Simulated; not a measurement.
This input is the reference run, Ge (space group P6_3/mmc, No. 194; a cell from a computed database, its experimental status unchecked), computed with PBE (plane waves to 420 eV, PAW, no SOC), earlier PAW set:

Input:
```yaml
crystal:
  lattice:
    - [4.0606669681, 0, 0]
    - [-2.030333484, 3.5166407507, 0]
    - [0, 0, 6.6907325995]
  atoms:
    - { symbol: Ge, position: [0.6666666667, 0.3333333333, 0.0627406624] }
    - { symbol: Ge, position: [0.3333333333, 0.6666666667, 0.9372593376] }
    - { symbol: Ge, position: [0.3333333333, 0.6666666667, 0.5627406624] }
    - { symbol: Ge, position: [0.6666666667, 0.3333333333, 0.4372593376] }
basis: { ecutwfc: 420, ecutrho_ratio: 4, xc_grid: 2, fft_grid_basis: typed }
kpoints: { mp_grid: { grid: [9, 9, 5] } }
hamiltonian:
  xc: pbe
  dispersion: none
  pseudopotentials: { paw: { folder: ./paw }, kind: paw }
scf: { occupations: { method: fermi_dirac, width: 0.05 }, convergence: { dr2_threshold: 0.0000000004 } }
output: { forces: true, stress: true }
checkpoint: { write: state.ck, write_every: 1000 }
```

Task: Write the input for this change: uniaxial stress, 5 GPa compression along x, with the cell and atoms free to relax against it.

Result: 
Input:
```yaml
crystal:
  lattice:
    - [4.0606669681, 0, 0]
    - [-2.030333484, 3.5166407507, 0]
    - [0, 0, 6.6907325995]
  atoms:
    - { symbol: Ge, position: [0.6666666667, 0.3333333333, 0.0627406624] }
    - { symbol: Ge, position: [0.3333333333, 0.6666666667, 0.9372593376] }
    - { symbol: Ge, position: [0.3333333333, 0.6666666667, 0.5627406624] }
    - { symbol: Ge, position: [0.6666666667, 0.3333333333, 0.4372593376] }
basis: { ecutwfc: 420, ecutrho_ratio: 4, xc_grid: 2, fft_grid_basis: typed }
kpoints: { mp_grid: { grid: [9, 9, 5] } }
hamiltonian:
  xc: pbe
  dispersion: none
  pseudopotentials: { paw: { folder: ./paw }, kind: paw }
scf: { occupations: { method: fermi_dirac, width: 0.05 } }
relax: { f_tol: 0.005, max_steps: 50, cell: { stress_tol: 0.01, sigma_target: [5, 0, 0, 0, 0, 0] } }
output: { forces: true, stress: true }
checkpoint: { write: state.ck, write_every: 1000 }
```
This is the input that was run.

Load acts through the strain it causes; cell and atoms are relaxed under it. sigma_target is in GPa, compression positive, in the order xx, yy, zz, yz, xz, xy. Stability under load was not tested beyond the relaxation. This is not the structure that Ge has at room temperature and ambient pressure.
